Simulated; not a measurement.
System: antifluorite Na2O. Method: LC-ωPBE (PAW).

Numerical settings: plane-wave cutoff 460 eV, 8×8×8 k mesh, Fermi–Dirac smearing 0.01 eV, scalar-relativistic PAW data made under PBE.

Pressure at four volumes; x = ln(V/13.835 Å³). One pressure is withheld.

```csv
V (Å³/atom),x,P (GPa)
13.144,-0.0512,?
13.490,-0.0253,1.55
13.835,0.0000,0.10
14.527,0.0488,-2.27
```

Q: Pass a parabola P(x) through the three rows shown, estimate the bulk modulus and its pressure derivative near zero pressure, and predict the withheld pressure.

A: Slopes between the rows: (0.10 − (1.55))/(0.0000 − (-0.0253)) = -57.31 and (-2.27 − (0.10))/(0.0488 − (0.0000)) = -48.57 GPa. Their difference over the span 0.0741 is c = 8.74/0.0741 = 117.9 GPa, so P(x) = 1.55 + (-57.31)(x − (-0.0253)) + 117.9 (x − (-0.0253))(x − (0.0000)). At the middle row B = −dP/dx = −[-57.31 + 117.9 × 0.0253] = 54.3 GPa, and B′ = dB/dP = 2c/B = 4.3. At x = -0.0512 the parabola gives 3.19 GPa; the run gives 3.19 GPa. The Birch–Murnaghan fit to the energies at all volumes has B0 = 53.5 GPa and B′ = 4.2.
